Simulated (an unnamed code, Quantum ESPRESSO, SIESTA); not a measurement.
## Code comparison for FeCo (Pm-3m, 2 atoms in the cell)

Relaxation of cell and atoms.

```
CELL_PARAMETERS angstrom
      2.78225     0.00000     0.00000
      0.00000     2.78225     0.00000
      0.00000     0.00000     2.78225
ATOMIC_POSITIONS crystal
  Fe 0.00000 0.00000 0.00000
  Co 0.50000 0.50000 0.50000
```
Moments meant for the start (each program seeds them in its own way; μB, in the order of the atoms Fe Co): 4.0 3.0.

Shared settings, as the unnamed code writes them: kpoints.mp_grid.grid = 8 8 8; scf.occupations.method = fermi_dirac; scf.occupations.width = 0.05 eV. Potentials and cutoffs stand in the table.

| code | model | final volume (Å³/atom) | size of the net moment (μB/atom) | cutoff |
|---|---|---|---|---|
| SIESTA | GGA PBE, numerical atomic orbitals DZP, PseudoDojo PBE standard norm-conserving potentials (rewritten from UPF to PSML) | 11.20 | 2.32 | grid 350 Ry |
| unnamed code | PBE, PAW files | 11.55 | 2.31 | default |
| Quantum ESPRESSO | PBE, PseudoDojo standard norm-conserving (PBE) pseudopotentials | 11.58 | 2.33 | 100 Ry |

On the unnamed code's run: the magnetic order is the one reached from the typed start; others were not searched systematically.

The spread over the programs that give each value: final volume within 0.38 Å³/atom; size of the net moment within 0.02 μB/atom.

SIESTA uses small atom-centred bases, whose incompleteness enters pressures, forces and empty levels differently from a plane-wave cutoff. The programs treat the finite-basis stress differently while the cell relaxes: the unnamed code adds an estimate of it.

The starting cell comes from a database of computed structures (which also holds hypothetical and non-ambient phases and stackings), without a prior relaxation at this level. Its lattice was rescaled by a random factor within 2.5 % of one.

Keys are those of the unnamed code.
